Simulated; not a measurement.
# Pressure series in AlN

Start from AlN in the rock salt structure (space group Fm-3m, No. 225; a = 4.045 Å; a model cell, its experimental status unchecked).

Cell and atoms are relaxed at each pressure.

Computed with PBEsol, PAW, 420 eV (no spin-orbit coupling).

| case | band gap | smallest direct gap | electron mass | lattice parameter a |
|---|---|---|---|---|
| base | 4.55 eV | 5.63 eV | 0.58 mₑ along k, 0.33 mₑ across (at X) | 4.045 Å |
| pressure −2 GPa | 4.47 eV | 5.52 eV | 0.61 mₑ along k, 0.33 mₑ across (at X) | 4.056 Å |
| pressure −1 GPa | 4.51 eV | 5.57 eV | 0.58 mₑ along k, 0.33 mₑ across (at X) | 4.050 Å |
| pressure 0.3 GPa | … | … | 0.58 mₑ along k, 0.33 mₑ across (at X) | 4.044 Å |
| pressure 0.7 GPa | 4.57 eV | 5.67 eV | 0.58 mₑ along k, 0.34 mₑ across (at X) | 4.042 Å |
| pressure 1.5 GPa | 4.60 eV | 5.71 eV | 0.58 mₑ along k, 0.34 mₑ across (at X) | 4.038 Å |
| pressure 3 GPa | 4.65 eV | 5.79 eV | 0.58 mₑ along k, 0.34 mₑ across (at X) | 4.030 Å |
| pressure 5 GPa | 4.72 eV | 5.89 eV | 0.59 mₑ along k, 0.34 mₑ across (at X) | 4.021 Å |
| pressure 7.5 GPa | 4.81 eV | 6.02 eV | 0.59 mₑ along k, 0.34 mₑ across (at X) | 4.009 Å |
| pressure 10 GPa | 4.89 eV | 6.14 eV | 0.59 mₑ along k, 0.34 mₑ across (at X) | 3.998 Å |

**Question.** Some entries are withheld; estimate them.

**Answer.** 
- pressure 0.3 GPa, band gap: 4.56 eV
- pressure 0.3 GPa, smallest direct gap: 5.64 eV

Load acts through the strain it causes; cell and atoms are relaxed under it. Effective masses come from finite differences of ±0.01 Å⁻¹. Along k means along the line from Γ to the band edge. No phonon test of stability was made. Competing high-pressure phases were not computed. The base started in P3_121 and relaxed to Fm-3m at this level. This is not the structure that AlN has at room temperature and ambient pressure.
